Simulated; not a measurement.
The slab is alpha-Al2O3(0001), fully hydroxylated, (sqrt3 x sqrt3)R30 cell, 3 oxygen layers, lowest OH layer fixed; cell 8.3 x 8.3 Å at 120°; about 4 Å thick over its heavy atoms, 18 atoms held. Method: PBE-D3(BJ) (plane waves to 420 eV, PAW). k mesh 1 x 1 x 1. The slab states were run without spin polarisation. Results hold for this slab, coverage and mesh. Barriers come from a climbing-image nudged elastic band between relaxed ends, or a saddle search from its top (force threshold 0.05 eV/Å), without zero-point or thermal terms. A partial Hessian shows a single imaginary mode at the top, within the atoms moved. The relaxed ends were reached from one prepared geometry each, and the start keeps a small imaginary mode (68 cm⁻¹) in its partial Hessian, so it is not a strict minimum.

Structure at the top of the path for: H2O attacks the fragment of SiH4 (twice exchanged) and H2 forms, starting from the surface left by an earlier step (the surface fragment of SiH4 exchanges a second ligand with a neighbouring O-H group), after H2 has left.

```yaml
crystal:
  lattice:
    - [7.16970, 4.13943, 0.00000]
    - [-7.16970, 4.13943, 0.00000]
    - [0.00000, 0.00000, 22.50000]
  atoms:
    - { symbol: O, position: [0.20442, 0.09595, 0.27637] }
    - { symbol: O, position: [0.20811, 0.47516, 0.28199] }
    - { symbol: O, position: [0.55480, 0.12717, 0.27483] }
    - { symbol: O, position: [0.23925, 0.77608, 0.27833] }
    - { symbol: O, position: [0.55492, 0.43919, 0.27280] }
    - { symbol: O, position: [0.90369, 0.12062, 0.27605] }
    - { symbol: O, position: [0.54972, 0.77203, 0.27220] }
    - { symbol: O, position: [0.86784, 0.43923, 0.27259] }
    - { symbol: O, position: [0.89130, 0.78534, 0.27329] }
    - { symbol: Al, position: [0.00092, 0.34057, 0.23515] }
    - { symbol: Al, position: [0.32878, 0.99579, 0.23900] }
    - { symbol: Al, position: [0.66611, 0.66609, 0.23497] }
    - { symbol: Al, position: [0.00060, 0.00373, 0.22131] }
    - { symbol: Al, position: [0.33499, 0.66823, 0.21891] }
    - { symbol: Al, position: [0.65778, 0.32711, 0.21963] }
    - { symbol: O, position: [0.10511, 0.23454, 0.18005] }
    - { symbol: O, position: [0.10357, 0.54164, 0.17856] }
    - { symbol: O, position: [0.43238, 0.20460, 0.17872] }
    - { symbol: O, position: [0.12490, 0.89593, 0.17988] }
    - { symbol: O, position: [0.45808, 0.56385, 0.17852] }
    - { symbol: O, position: [0.79272, 0.23068, 0.17894] }
    - { symbol: O, position: [0.43501, 0.89537, 0.17915] }
    - { symbol: O, position: [0.76727, 0.56221, 0.17860] }
    - { symbol: O, position: [0.77087, 0.87420, 0.17927] }
    - { symbol: Al, position: [0.99902, 0.66849, 0.13755] }
    - { symbol: Al, position: [0.33228, 0.33324, 0.13744] }
    - { symbol: Al, position: [0.66598, 0.00064, 0.13802] }
    - { symbol: Al, position: [0.99488, 0.33078, 0.12211] }
    - { symbol: Al, position: [0.32797, 0.99714, 0.12340] }
    - { symbol: Al, position: [0.66162, 0.66376, 0.12182] }
    - { symbol: O, position: [0.23306, 0.12421, 0.08230] }
    - { symbol: O, position: [0.22081, 0.43602, 0.08439] }
    - { symbol: O, position: [0.55410, 0.10368, 0.08482] }
    - { symbol: O, position: [0.20515, 0.77738, 0.08189] }
    - { symbol: O, position: [0.53922, 0.44281, 0.08196] }
    - { symbol: O, position: [0.87221, 0.11037, 0.08212] }
    - { symbol: O, position: [0.56726, 0.79207, 0.08221] }
    - { symbol: O, position: [0.89931, 0.45803, 0.08255] }
    - { symbol: O, position: [0.88799, 0.77123, 0.08466] }
    - { symbol: H, position: [0.30653, 0.17830, 0.04677] }
    - { symbol: H, position: [0.22514, 0.39561, 0.04453] }
    - { symbol: H, position: [0.55925, 0.06454, 0.04485] }
    - { symbol: H, position: [0.27635, 0.71219, 0.08150] }
    - { symbol: H, position: [0.61108, 0.37823, 0.08169] }
    - { symbol: H, position: [0.94378, 0.04553, 0.08186] }
    - { symbol: H, position: [0.64089, 0.84768, 0.04682] }
    - { symbol: H, position: [0.97098, 0.51180, 0.04670] }
    - { symbol: H, position: [0.89624, 0.73586, 0.04444] }
    - { symbol: H, position: [0.28375, 0.23140, 0.27856] }
    - { symbol: H, position: [0.62140, 0.05812, 0.27818] }
    - { symbol: H, position: [0.59476, 0.42550, 0.31191] }
    - { symbol: H, position: [0.97150, 0.13899, 0.31288] }
    - { symbol: H, position: [0.52115, 0.73916, 0.31378] }
    - { symbol: H, position: [0.92052, 0.57484, 0.26816] }
    - { symbol: H, position: [0.91223, 0.82357, 0.31443] }
    - { symbol: Si, position: [0.20575, 0.62673, 0.33229] }
    - { symbol: H, position: [0.36579, 0.67515, 0.37306] }
    - { symbol: H, position: [0.12719, 0.74963, 0.37766] }
    - { symbol: O, position: [0.00557, 0.45079, 0.37578] }
    - { symbol: H, position: [0.03096, 0.59874, 0.38863] }
    - { symbol: H, position: [0.90379, 0.40489, 0.34506] }
```

```
Item                                                                   Result
-----------------------------------------------  ----------------------------
Forward barrier                                                       1.12 eV
Backward barrier                                                      1.95 eV
Path length                                                           10.44 Å
Band iterations                                                            37
Movable images                                                              7
Barrier without the D3 term at these geometries                       1.13 eV
Cost of this run                                 very roughly 50 core-minutes
```
